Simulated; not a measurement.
BaSnO3: pressure 0.3 GPa

Base system: BaSnO₃ in the cubic perovskite structure (space group Pm-3m, No. 221; a = 4.1762 Å).

Perturbation: a hydrostatic pressure of 0.3 GPa.

Calculations: Kohn–Sham DFT with the PBE functional, run with PAW and 420 eV plane waves, without spin-orbit coupling, earlier PAW set. Γ-centred 8×8×8 mesh, Fermi–Dirac width 0.05 eV.

```csv
quantity,base,changed,shift
volume per atom,14.57 Å³,14.54 Å³,-0.03 Å³
density,6.93 g/cm³,6.95 g/cm³,+0.02 g/cm³
shortest interatomic distance,2.088 Å,2.087 Å,-0.0015 Å
enthalpy H = E + PV relative to the base's energy,–,+0.03 eV/atom,–
band gap,0.48 eV,0.51 eV,+0.03 eV
gap character,"indirect, R → Γ","indirect, R → Γ",–
smallest direct gap,0.97 eV,1.00 eV,+0.03 eV
width of the top valence band,0.97 eV,0.97 eV,0.00 eV
electron mass (principal values),0.13 mₑ (at Γ),0.13 mₑ (at Γ),–
```

Load acts through the strain it causes; cell and atoms are relaxed under it. Masses are band curvatures over ±0.01 Å⁻¹ around the edge. Whether these cells are dynamically stable was not tested.
